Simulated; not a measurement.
A self-consistent single point of FeCo (Pm-3m, 2 atoms in the cell) with the unnamed code.

Computed with PBE (plane waves, PAW; the unnamed code).

The change in words: lattice scaled by 0.98. Reference geometry:
```yaml
crystal:
  lattice:
    - [2.78679, 0.00000, 0.00000]
    - [0.00000, 2.78679, 0.00000]
    - [0.00000, 0.00000, 2.78679]
  atoms:
    - { symbol: Fe, position: [0.00000, 0.00000, 0.00000], spin: 4.0 }
    - { symbol: Co, position: [0.50000, 0.50000, 0.50000], spin: 3.0 }
```
(The spins are starting values, not results.)

Reference input (self-consistent single point, DFT, PBE, plane waves, default PAW files): kpoints.mp_grid.grid = 16 16 16; hamiltonian.xc = pbe; hamiltonian.pseudopotentials = {kind: paw} (the program's default PAW files); magnetization.spin_polarized = true; scf.occupations.method = gaussian; scf.occupations.width = 0.0037 Ry. This run's input differs from it in these lines:

```diff
@@ -2,5 +2,5 @@
   lattice:
-    - [2.786792, 0.000000, 0.000000]
-    - [0.000000, 2.786792, 0.000000]
-    - [0.000000, 0.000000, 2.786792]
+    - [2.731056, 0.000000, 0.000000]
+    - [0.000000, 2.731056, 0.000000]
+    - [0.000000, 0.000000, 2.731056]
   atoms:
```

Log, with long lists cut:

```
SCF iter   1: F=—  HF=-9606.333205 eV  |F-HF|=—  |Δ(HF+E_count)|=         —  Δρ=1.86e-1 (↑1.86e-1 ↓7.28e-2)  dr2=2.88e0  dr2_m=2.64e0  M=4.559 μB ∫|m|=4.626 μB  β_m=0.30  ethr=3.10e-3  ⟨swp⟩=5.5  Hψ=29770  notcnv=0
Mixer restart at iter 1: flushing history
all-band conjugate gradients solve this SCF's bands
preconditioner: auto → none
   [... lines left out ...]
SCF iter  10: F=—  HF=-9606.538031 eV  |F-HF|=—  |Δ(HF+E_count)|=   1.51e-7  Δρ=1.70e-5 (↑8.93e-6 ↓1.70e-5)  dr2=6.96e-8  dr2_m=9.13e-9  M=4.351 μB ∫|m|=4.555 μB  β_m=0.98  ethr=5.93e-10  ⟨swp⟩=2.0  Hψ=11737  notcnv=0  defer=686
SCF iter  11: F=-9606.538031 eV  HF=-9606.538031 eV  |F-HF|=1.86e-9  |Δ(HF+E_count)|=   1.58e-8  Δρ=3.00e-6 (↑2.28e-6 ↓3.00e-6)  dr2=2.50e-9  dr2_m=3.16e-10  M=4.351 μB ∫|m|=4.555 μB  ethr=2.11e-10  ⟨swp⟩=6.6  Hψ=31351  notcnv=0
SCF 1 converged in 11 iterations: F = -9606.538031 eV  dr2 = 2.50e-9
Magnetization: 4.3507 μB (18.6753 up, 14.3247 down)
Absolute magnetization: 4.5555 μB (∫|ρ↑−ρ↓|, with the PAW one-centre terms)
Spin contamination: 0.0625 ħ² per cell (⟨S²⟩ above its minimum at these occupations)
Per-site moments (μB) at R_I (Å): [(2.6303039807532262, 0.9756300985026395), (1.7860675546538618, 0.9756300985026395)]
Free energy (F): -9606.538031 eV
Internal energy: -9606.536196 eV  (E = F + TS)
E sigma→0 (E₀):  -9606.537114 eV
Entropy (-TS):   -0.001834 eV (-0.917 meV/atom)
Fermi energy:    21.175799 eV
--- Forces (eV/Å), atoms counted from 1 ---
  atom   1  Fe    -0.00000000     0.00000000     0.00000000
  atom   2  Co    -0.00000000     0.00000000     0.00000000
--- Stress (GPa, compression-positive) ---
       31.392382       0.000000       0.000000
        0.000000      31.392382       0.000000
        0.000000       0.000000      31.392382
  P = ⅓ Tr σ = 31.3924 GPa (313.924 kbar)
  The stress holds the Pulay correction. Without it, at fixed plane waves, as pw.x and ABINIT print it: P = 31.2183 GPa
```

The run converged in 11 iterations. Against the reference run the free energy goes up by 87.3 meV/atom, the pressure goes from 13.57 to 31.39 GPa and the size of the net moment goes from 2.21 to 2.18 μB/atom.

The starting cell comes from a database of computed structures (which also holds hypothetical and non-ambient phases and stackings), without a prior relaxation at this level. Its lattice was rescaled by a random factor within 2.5 % of one. For this run, on top of that: lattice scaled by 0.98. The magnetic order is the one reached from the typed start; others were not searched systematically. With a pressure of about 31 GPa the cell is away from its equilibrium volume at this level. The unnamed code's pressure includes its estimate of the finite-basis (Pulay) stress.

Keys are those of the unnamed code.
